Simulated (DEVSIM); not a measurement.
Device: TiN/SiO2/n-Si capacitor, at 300 K.

| layer (left to right) | material | thickness (nm) | Nd (cm⁻³) |
|---|---|---|---|
| 1 | SiO2 | 14.0 | - |
| 2 | Si | 7400 | 3e15 |

Metal gate on the left, work function 4.7 eV. Fixed charge at the semiconductor interface 1.4e12 cm⁻² (in units of +e); no interface traps.

Constants are typed, rounded textbook-type inputs, not results; the design itself was drawn at random and stands for no fabricated device. Values at 300 K.

```tsv
parameter	SiO2	Si
gap (eV)	9	1.124
affinity (eV)	0.9	4.05
permittivity	3.9	11.7
Nc (cm⁻³)	-	2.86e19
Nv (cm⁻³)	-	3.1e19
```

DEVSIM, 1D Poisson equation in equilibrium, Boltzmann statistics, complete ionisation; no quantum confinement or tunnelling. Metal contacts follow the ideal Schottky-Mott rule: no Fermi-level pinning, no interface dipoles.

Give the band bending (positive: bands bend down) and minority sheet density.


```json
[
 {"Vg (V)": "-3.4", "ψs (V)": "-0.885", "minority carriers (cm⁻²)": "2.9e12"},
 {"Vg (V)": "-3.1", "ψs (V)": "-0.877", "minority carriers (cm⁻²)": "2.5e12"},
 {"Vg (V)": "-2.8", "ψs (V)": "-0.867", "minority carriers (cm⁻²)": "2.0e12"},
 {"Vg (V)": "-2.5", "ψs (V)": "-0.856", "minority carriers (cm⁻²)": "1.6e12"},
 {"Vg (V)": "-2.2", "ψs (V)": "-0.841", "minority carriers (cm⁻²)": "1.2e12"},
 {"Vg (V)": "-1.9", "ψs (V)": "-0.820", "minority carriers (cm⁻²)": "7.3e11"},
 {"Vg (V)": "-1.6", "ψs (V)": "-0.786", "minority carriers (cm⁻²)": "3.2e11"},
 {"Vg (V)": "-1.3", "ψs (V)": "-0.690", "minority carriers (cm⁻²)": "1.5e10"},
 {"Vg (V)": "-1", "ψs (V)": "-0.424", "minority carriers (cm⁻²)": "< 1e8"},
 {"Vg (V)": "-0.7", "ψs (V)": "-0.158", "minority carriers (cm⁻²)": "< 1e8"},
 {"Vg (V)": "-0.4", "ψs (V)": "0.052", "minority carriers (cm⁻²)": "< 1e8"},
 {"Vg (V)": "-0.1", "ψs (V)": "0.133", "minority carriers (cm⁻²)": "< 1e8"},
 {"Vg (V)": "0.2", "ψs (V)": "0.168", "minority carriers (cm⁻²)": "< 1e8"},
 {"Vg (V)": "0.5", "ψs (V)": "0.190", "minority carriers (cm⁻²)": "< 1e8"},
 {"Vg (V)": "0.8", "ψs (V)": "0.205", "minority carriers (cm⁻²)": "< 1e8"},
 {"Vg (V)": "1.1", "ψs (V)": "0.217", "minority carriers (cm⁻²)": "< 1e8"},
 {"Vg (V)": "1.4", "ψs (V)": "0.227", "minority carriers (cm⁻²)": "< 1e8"}
]
```
